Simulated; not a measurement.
Bulk modulus of rock-salt CsH at several levels of theory

No measured value is used here.

```tsv
level (code)	value (GPa)	cell (Å³/atom)
LDA	12.0	28.33
PBEsol	___	30.56
r²SCAN	9.62	32.50
```

**Question.** Some entries are withheld; supply them.

**Answer.** 
- PBEsol, value (GPa): 10.1

LDA, PBEsol, r²SCAN: the bulk modulus is −V dP/dV from two relaxed cells at ±2 % in volume. Each level is taken at its own relaxed cell. Cutoffs differ between the levels. The program's density-functional and Hartree–Fock values are scalar-relativistic unless marked +SOC, with PAW data made under PBE.
